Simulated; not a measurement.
AlAs, response to strain

Start from AlAs in the zinc blende structure (space group F-43m, No. 216; a = 5.728 Å). Axes: x, y, z lie along the cube axes.

Strains are applied to the cell and any free atomic positions relax; under biaxial strain the out-of-plane vector relaxes too.

Method: PBE, no SOC, earlier PAW set.

Notes on the quantities. energy relative to the base: free energy F.

```tsv
variant	space group	energy relative to the base	volume per atom
base	F-43m (No. 216)	0 meV/atom	23.49 Å³
biaxial strain −4.90 %, plane normal [001], relaxed out of plane	I-4m2 (No. 119)	+42 meV/atom	22.19 Å³
biaxial strain −4.02 %, plane normal [001], relaxed out of plane	I-4m2 (No. 119)	+27 meV/atom	22.43 Å³
biaxial strain +0.38 %, plane normal [001], relaxed out of plane	I-4m2 (No. 119)	+0.2 meV/atom	23.59 Å³
biaxial strain +1.21 %, plane normal [001], relaxed out of plane	I-4m2 (No. 119)	+2.2 meV/atom	23.79 Å³
biaxial strain +1.66 %, plane normal [001], relaxed out of plane	I-4m2 (No. 119)	+4.1 meV/atom	23.89 Å³
biaxial strain −4.64 %, plane normal [111], relaxed out of plane	R3m (No. 160)	+52 meV/atom	21.89 Å³
isotropic strain +2.38 %	F-43m (No. 216)	+23 meV/atom	25.21 Å³
tensor shear ε_xz = −3.35 %	Imm2 (No. 44)	+17 meV/atom	23.47 Å³
tensor shear ε_xz = +0.79 %	Imm2 (No. 44)	[?]	23.49 Å³
```

### Question
What belongs in the blanks?

### Answer

- tensor shear ε_xz = +0.79 %, energy relative to the base: +0.9 meV/atom

Whether these cells are dynamically stable was not tested.
